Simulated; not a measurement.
Starting structure for the (111)B surface of zinc-blende CdTe, Te-terminated, Cl on every top atom (bottom of the slab: 2 H on 4 bottom sites).

```xyz
38
Lattice="9.3621 0.0000 0.0000 -4.6810 8.1078 0.0000 0.0000 0.0000 33.0000" Properties=species:S:1:pos:R:3 pbc="T T T"
Cd     2.3405     1.3513     9.9942
Cd     7.0216     1.3513     9.9942
Cd     0.0000     5.4052     9.9942
Cd     4.6810     5.4052     9.9942
Te     0.0000     2.7026    10.9497
Te     4.6810     2.7026    10.9497
Te    -2.3405     6.7565    10.9497
Te     2.3405     6.7565    10.9497
Cd     0.0000     2.7026    13.8162
Cd     4.6810     2.7026    13.8162
Cd    -2.3405     6.7565    13.8162
Cd     2.3405     6.7565    13.8162
Te     0.0000     0.0000    14.7717
Te     4.6810     0.0000    14.7717
Te    -2.3405     4.0539    14.7717
Te     2.3405     4.0539    14.7717
Cd     0.0000     0.0000    17.6383
Cd     4.6810     0.0000    17.6383
Cd    -2.3405     4.0539    17.6383
Cd     2.3405     4.0539    17.6383
Te     2.3405     1.3513    18.5938
Te     7.0216     1.3513    18.5938
Te     0.0000     5.4052    18.5938
Te     4.6810     5.4052    18.5938
Cd     2.3405     1.3513    21.4603
Cd     7.0216     1.3513    21.4603
Cd     0.0000     5.4052    21.4603
Cd     4.6810     5.4052    21.4603
Te     0.0000     2.7026    22.4158
Te     4.6810     2.7026    22.4158
Te    -2.3405     6.7565    22.4158
Te     2.3405     6.7565    22.4158
H      2.3405     1.3513     8.1842
H      4.6810     5.4052     8.1842
Cl     0.0000     2.7026    24.8158
Cl     4.6810     2.7026    24.8158
Cl    -2.3405     6.7565    24.8158
Cl     2.3405     6.7565    24.8158
```

Computed with PBE (plane waves to 420 eV, PAW).

Set-up: 38 atoms, 16.6 Å thick at the start with caps and adatoms; mesh 3x3x1; 0.025 eV smearing; dipole correction on; 8 atoms held, the rest relaxed; start symmetry kept, larger cells not searched; no spin (no spin-polarised run to compare, though such a face may carry moments), no spin-orbit, no U. Held atoms (counted from 1): 9, 10, 11, 12, 13, 14, 15, 16.

Which atoms move most when this structure relaxes, how far, and what energy is gained?

the energy falls by 1.19 eV; like top atoms buckled by 0.9 Å. It is one candidate, not shown to be the stable structure of the face. Moves over a fifth of the largest (Å, atoms counted from 1):

```tsv
atom	Δx	Δy	Δz
Cl36	0.61	-0.35	0.55
Cl37	0.61	-0.35	0.55
Cd2	-0.03	0.02	0.71
Cd3	-0.03	0.02	0.71
Cd25	0.50	-0.29	0.11
Cd28	0.50	-0.29	0.11
Te30	0.26	-0.15	0.46
Te31	0.26	-0.15	0.46
Cd1	0.20	-0.11	-0.45
Cd4	0.20	-0.11	-0.45
Te29	0.26	-0.15	-0.31
Te32	0.26	-0.15	-0.31
Cl35	0.04	-0.02	-0.37
Cl38	0.04	-0.02	-0.37
H33	0.00	0.00	-0.33
H34	0.00	0.00	-0.33
```

Path of the relaxation:

```
step  E − E_final (eV)
----  ----------------
1                1.188
4                0.244
6                0.202
9                0.057
11               0.015
14               0.008
16               0.002
19               0.000
```
